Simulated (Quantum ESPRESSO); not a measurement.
Output of a Quantum ESPRESSO run (abridged):

```
     Message from routine setup:
     using ibrav=0 with symmetry is DISCOURAGED, use correct ibrav instead
     G-vector sticks info
     --------------------
     sticks:   dense  smooth     PW     G-vecs:    dense   smooth      PW
     Sum         847     421    127                31681    11223    1899

     bravais-lattice index     =            0
     lattice parameter (alat)  =       5.5477  a.u.
     unit-cell volume          =     233.7534 (a.u.)^3
     number of atoms/cell      =            2
     number of atomic types    =            1
     number of electrons       =        24.00
     number of Kohn-Sham states=           16
     kinetic-energy cutoff     =      50.0000  Ry
     charge density cutoff     =     400.0000  Ry
     scf convergence threshold =      1.0E-09
     mixing beta               =       0.7000
     number of iterations used =            8  plain     mixing
     Exchange-correlation=  SLA  PZ   NOGX NOGC
                           (   1   1   0   0   0   0   0)

     crystal axes: (cart. coord. in units of alat)
               a(1) = (   1.000000   0.000000   0.000000 )
               a(2) = (  -0.500000   0.866025   0.000000 )
               a(3) = (   0.000000   0.000000   1.580820 )

     reciprocal axes: (cart. coord. in units 2 pi/alat)
               b(1) = (  1.000000  0.577350 -0.000000 )
               b(2) = (  0.000000  1.154700  0.000000 )
               b(3) = (  0.000000 -0.000000  0.632583 )

     ./ti_lda_v1.4.uspp.F.UPF
     Pseudo is Ultrasoft + core correction, Zval = 12.0
     Using radial grid of  851 points,  6 beta functions with:
     Q(r) pseudized with  6 coefficients,  rinner =    1.000   1.000   1.000
                                                       1.000   1.000

     atomic species   valence    mass     pseudopotential
     Ti               12.00    47.86700     Ti( 1.00)

      2 Sym. Ops., with inversion, found

   Cartesian axes

     site n.     atom                  positions (alat units)
         1        Ti     tau(   1) = (  -0.0133485   0.5572519   0.3983808  )
         2        Ti     tau(   2) = (   0.5133485   0.3087736   1.1824390  )

   Crystallographic axes

     site n.     atom                  positions (cryst. coord.)
         1        Ti     tau(   1) = (  0.3083810  0.6434590  0.2520090  )
         2        Ti     tau(   2) = (  0.6916190  0.3565410  0.7479910  )

     number of k points=   203  Marzari-Vanderbilt smearing, width (Ry)=  0.0147
                       cart. coord. in units 2pi/alat
        k(    1) = (   0.0000000   0.0000000   0.0000000), wk =   0.0049383
        k(    2) = (   0.0000000   0.0000000   0.1265166), wk =   0.0098765
        k(    3) = (   0.0000000   0.0000000   0.2530333), wk =   0.0098765
   [... 200 lines left out ...]

     Dense  grid:    31681 G-vectors     FFT dimensions: (  36,  36,  60)

     Smooth grid:    11223 G-vectors     FFT dimensions: (  25,  25,  40)

     Initial potential from superposition of free atoms

     starting charge      21.9999, renormalised to      24.0000

     negative rho (up, down):  1.387E-03 0.000E+00

     Self-consistent Calculation

     iteration #  1     ecut=    50.00 Ry     beta= 0.70
     Davidson diagonalization with overlap

---- Real-time Memory Report at c_bands before calling an iterative solver
           142 MiB given to the printing process from OS
            91 MiB allocation reported by mallinfo(arena+hblkhd)
------------------
     ethr =  1.00E-02,  avg # of iterations =  3.8

     negative rho (up, down):  1.934E-03 0.000E+00

     total energy              =    -237.99347798 Ry
     estimated scf accuracy    <       1.23270678 Ry

     iteration #  2     ecut=    50.00 Ry     beta= 0.70
     Davidson diagonalization with overlap

---- Real-time Memory Report at c_bands before calling an iterative solver
           218 MiB given to the printing process from OS
           101 MiB allocation reported by mallinfo(arena+hblkhd)
------------------
     ethr =  5.14E-03,  avg # of iterations =  3.2

     negative rho (up, down):  8.196E-04 0.000E+00

     total energy              =    -238.34595265 Ry
     estimated scf accuracy    <       0.53271458 Ry

     iteration #  3     ecut=    50.00 Ry     beta= 0.70
     Davidson diagonalization with overlap

---- Real-time Memory Report at c_bands before calling an iterative solver
           219 MiB given to the printing process from OS
           101 MiB allocation reported by mallinfo(arena+hblkhd)
------------------
     ethr =  2.22E-03,  avg # of iterations =  2.1

     negative rho (up, down):  7.409E-04 0.000E+00

     total energy              =    -238.47124075 Ry
     estimated scf accuracy    <       0.00047840 Ry

   [... 5 blocks of this kind left out ...]

     iteration #  9     ecut=    50.00 Ry     beta= 0.70
     Davidson diagonalization with overlap

---- Real-time Memory Report at c_bands before calling an iterative solver
           221 MiB given to the printing process from OS
           103 MiB allocation reported by mallinfo(arena+hblkhd)
------------------
     ethr =  1.93E-09,  avg # of iterations =  2.1

     negative rho (up, down):  7.435E-04 0.000E+00

     total energy              =    -238.47386941 Ry
     estimated scf accuracy    <       0.00000010 Ry

     iteration # 10     ecut=    50.00 Ry     beta= 0.70
     Davidson diagonalization with overlap

---- Real-time Memory Report at c_bands before calling an iterative solver
           221 MiB given to the printing process from OS
           104 MiB allocation reported by mallinfo(arena+hblkhd)
------------------
     ethr =  4.01E-10,  avg # of iterations =  3.8

     negative rho (up, down):  7.435E-04 0.000E+00

     End of self-consistent calculation

          k = 0.0000 0.0000 0.0000 (  1411 PWs)   bands (ev):

   -43.0969 -42.9463 -20.0261 -19.3700 -19.3258 -19.2685 -19.2567 -19.2304
     6.9994  10.4516  13.8288  13.8810  13.9596  14.0395  14.3354  14.4829

     occupation numbers
     1.0000   1.0000   1.0000   1.0000   1.0000   1.0000   1.0000   1.0000
     1.0000   1.0000   0.0000   0.0000   0.0000   0.0000   0.0000   0.0000

          k = 0.0000 0.0000 0.1265 (  1406 PWs)   bands (ev):

   -43.0828 -42.9608 -19.9569 -19.3658 -19.3377 -19.3163 -19.2632 -19.2435
     7.3362  10.2707  13.4973  13.7348  13.7527  13.8248  14.1517  14.3584

     occupation numbers
     1.0000   1.0000   1.0000   1.0000   1.0000   1.0000   1.0000   1.0000
     1.0000   1.0000   0.0004   0.0000   0.0000   0.0000   0.0000   0.0000

   [... 201 blocks of this kind left out ...]

     the Fermi energy is    13.1012 ev

!    total energy              =    -238.47386944 Ry
     estimated scf accuracy    <          6.5E-11 Ry
     smearing contrib. (-TS)   =      -0.00001176 Ry
     internal energy E=F+TS    =    -238.47385767 Ry

     The total energy is F=E-TS. E is the sum of the following terms:
     one-electron contribution =     -81.16553414 Ry
     hartree contribution      =      48.44256181 Ry
     xc contribution           =     -35.68943450 Ry
     ewald contribution        =    -170.06145085 Ry

     convergence has been achieved in  10 iterations

     negative rho (up, down):  7.435E-04 0.000E+00

     Forces acting on atoms (cartesian axes, Ry/au):

     atom    1 type  1   force =     0.00419175    0.00587491   -0.00166515
     atom    2 type  1   force =    -0.00419175   -0.00587491    0.00166515

     Total force =     0.010475     Total SCF correction =     0.000022

     negative rho (up, down):  7.435E-04 0.000E+00
          total   stress  (Ry/bohr**3)                   (kbar)     P=      -82.56
  -0.00048602   0.00005834  -0.00000344          -71.50        8.58       -0.51
   0.00005834  -0.00064023  -0.00000339            8.58      -94.18       -0.50
  -0.00000344  -0.00000339  -0.00055734           -0.51       -0.50      -81.99

   JOB DONE.
```

**Question.** What input produced this log?

**Answer.** Other spellings and defaults could give the same log, and not every line can be read from it. The input that was run (DFT, LDA (PZ), plane waves, GBRV 1.5 ultrasoft (LDA) pseudopotentials):

```fortran
&CONTROL
  calculation = 'scf'
  prefix = 'Ti'
  outdir = './work'
  pseudo_dir = './'
  verbosity = 'high'
  tprnfor = .true.
  tstress = .true.
/
&SYSTEM
  ibrav = 0
  nat = 2
  ntyp = 1
  ecutwfc = 50
  ecutrho = 400
  occupations = 'smearing'
  smearing = 'cold'
  degauss = 0.0147
/
&ELECTRONS
  conv_thr = 1.0d-9
  mixing_beta = 0.7
/
ATOMIC_SPECIES
Ti    47.8670  ti_lda_v1.4.uspp.F.UPF
ATOMIC_POSITIONS {alat}
Ti   -0.013348500    0.557251893    0.398380807
Ti    0.513348500    0.308773593    1.182438955
K_POINTS {automatic}
9 9 5  0 0 0
CELL_PARAMETERS {angstrom}
   2.935730000     0.000000000     0.000000000
  -1.467865000     2.542417000     0.000000000
   0.000000000     0.000000000     4.640860000
```

The starting cell comes from a database of computed structures (which also holds hypothetical and non-ambient phases and stackings), without a prior relaxation at this level. Its atoms were displaced at random from the sites of space group no. 194. Spin polarisation is off. With a pressure of about -8 GPa the cell is away from its equilibrium volume at this level.
